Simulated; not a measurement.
**LaCuSeO, response to strain**

The reference is LaCuSeO (space group P4/nmm, No. 129).

```xyz
8
Lattice="4.0162 0.0000 0.0000 0.0000 4.0162 0.0000 0.0000 0.0000 8.6367" Properties=species:S:1:pos:R:3 pbc="T T T"
La     0.0000     2.0081     7.4038
La     2.0081     0.0000     1.2329
Cu     2.0081     2.0081     4.3183
Cu     0.0000     0.0000     4.3183
Se     0.0000     2.0081     2.8621
Se     2.0081     0.0000     5.7746
O      2.0081     2.0081     0.0000
O      0.0000     0.0000     0.0000
```

Cartesian axes are those of the cell as printed.

Strains are applied to the cell and any free atomic positions relax; under stress the whole cell relaxes.

Levels (PAW): PBEsol (420 eV, no spin-orbit coupling); r2SCAN (500 eV, no spin-orbit coupling); HSE06 (420 eV, no spin-orbit coupling).

Band gaps by level, all at the geometries relaxed with PBEsol:

```tsv
case	PBEsol	r2SCAN	HSE06
base	1.42 eV	1.81 eV	2.64 eV
uniaxial strain ε_xx = −0.87 %	1.39 eV	1.78 eV	2.60 eV
uniaxial strain ε_zz = +1.46 %	1.44 eV	1.83 eV	2.69 eV
uniaxial stress, 0.5 GPa compression along x	1.41 eV	1.80 eV	2.63 eV
```

Single points use the geometry relaxed with PBEsol. Stability under load was not tested beyond the relaxation. No Hubbard U is applied. All final runs are without spin polarisation.
